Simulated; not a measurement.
**Element substitutions in SiO2**

The parent structure is SiO$_{2}$ (space group P4_12_12, No. 92; a = 5.0298 Å, c = 7.0120 Å).

Each row replaces one element on all its sites; cell and atoms are relaxed.

Calculations: DFT with PBEsol, PAW potentials and a 420 eV plane-wave cutoff, no SOC.

```json
[
 {"change": "base", "band gap": "5.57 eV", "shortest interatomic distance": "1.619 Å"},
 {"change": "Si → Cr", "band gap": "zero", "shortest interatomic distance": "1.749 Å"},
 {"change": "Si → Te", "band gap": "2.87 eV", "shortest interatomic distance": "1.911 Å"},
 {"change": "O → S", "band gap": "2.10 eV", "shortest interatomic distance": "2.122 Å"}
]
```

Spin-orbit coupling, missing from the scalar runs, can matter with Te. Stability against distortions was not tested. As relaxed here, CrO2 and SiS2 are hypothetical phases, not in the database extracts checked. No Hubbard U is applied and CrO2 is ferromagnetic here; its energy was not compared with antiferromagnetic orders, which could change its gap.
